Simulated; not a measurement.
Response to strain in Ge

The reference is Ge (space group P6_3/mmc, No. 194; a = 4.061 Å, c = 6.691 Å; a cell from a computed database, its experimental status unchecked). Axes: x lies along a and z along c of the hexagonal cell.

Strains are applied to the cell and any free atomic positions relax; under biaxial strain the out-of-plane vector relaxes too; under stress the whole cell relaxes.

Method: PBE (plane waves to 420 eV, PAW, no spin-orbit coupling), earlier PAW set.

Notes on the quantities. pressure: mean of the normal stresses, compression positive.

```csv
variant,pressure,volume per atom,space group
base,0.0 GPa,23.89 Å³,P6_3/mmc (No. 194)
"biaxial strain +0.34 %, plane normal [001], relaxed out of plane",-0.3 GPa,(withheld),P6_3/mmc (No. 194)
"biaxial strain +0.77 %, plane normal [001], relaxed out of plane",-0.7 GPa,(withheld),P6_3/mmc (No. 194)
"biaxial strain +1.22 %, plane normal [001], relaxed out of plane",-1.2 GPa,24.39 Å³,P6_3/mmc (No. 194)
isotropic strain +1.13 %,-1.8 GPa,24.70 Å³,P6_3/mmc (No. 194)
uniaxial strain ε_yy = +1.05 %,(withheld),24.14 Å³,Cmcm (No. 63)
uniaxial strain ε_zz = −0.62 %,0.4 GPa,23.74 Å³,P6_3/mmc (No. 194)
"uniaxial stress, 2 GPa tension along z",–,24.15 Å³,P6_3/mmc (No. 194)
tensor shear ε_xy = −0.39 %,0.0 GPa,23.89 Å³,P2_1/m (No. 11)
tensor shear ε_yz = −1.68 %,0.0 GPa,23.88 Å³,C2/m (No. 12)
```

Problem. What belongs in the blanks?

Solution. 
- biaxial strain +0.34 %, plane normal [001], relaxed out of plane, volume per atom: 24.03 Å³
- biaxial strain +0.77 %, plane normal [001], relaxed out of plane, volume per atom: 24.20 Å³
- uniaxial strain ε_yy = +1.05 %, pressure: -0.6 GPa

A case with no gap was solved on a k-mesh chosen for an insulator, which is coarse for it. Beyond what the load breaks, stability against distortions was not tested. This is not the structure that Ge has at room temperature and ambient pressure.

The program is a code for electronic structure.
